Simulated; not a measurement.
A computed series for Ba: alloy series

Start from Ba in the bcc (W type) structure (space group Im-3m, No. 229; a = 5.020 Å).

The other end (x = 1) is Be in the bcc (W type) structure (space group Im-3m, No. 229; a model cell, its experimental status unchecked): 7.81 Å³/atom, gap zero; this end may not be an ambient phase.

Be replaces a fraction x of Ba; each row is one arrangement (x, atoms in the cell, starting space group or random), fully relaxed.

Method: PBE (PAW, scalar-relativistic without spin-orbit coupling).

Notes on the quantities. mixing energy: to 0.01 eV only: unlike meshes or grids; against an end that may be hypothetical; deviation of the volume from the linear: Vegard-type) interpolation.

| case | density | mixing energy | deviation of the volume from the linear | shortest interatomic distance |
|---|---|---|---|---|
| base | 3.61 g/cm³ | – | – | 4.347 Å |
| x(Be) = 0.25, 4 atoms, Immm | 3.82 g/cm³ | +0.33 eV/atom | -7.4 % | 3.284 Å |
| x(Be) = 0.5, 4 atoms, Fd-3m | 4.70 g/cm³ | +0.64 eV/atom | -27.2 % | 3.226 Å |
| x(Be) = 0.5, 4 atoms, Imma | 4.31 g/cm³ | +0.39 eV/atom | -20.7 % | 2.130 Å |
| x(Be) = 0.667, 3 atoms, P-3m1 | 3.71 g/cm³ | +0.52 eV/atom | -11.8 % | 2.320 Å |

These are small ordered cells, not random alloys; other orderings at the same x differ. No phonon test of stability was made. Under x(Be) = 0.25, 4 atoms, Immm, x(Be) = 0.5, 4 atoms, Imma and x(Be) = 0.667, 3 atoms, P-3m1 the cell changed shape so far that it is another structure. This is not the structure that Be has at room temperature and ambient pressure.
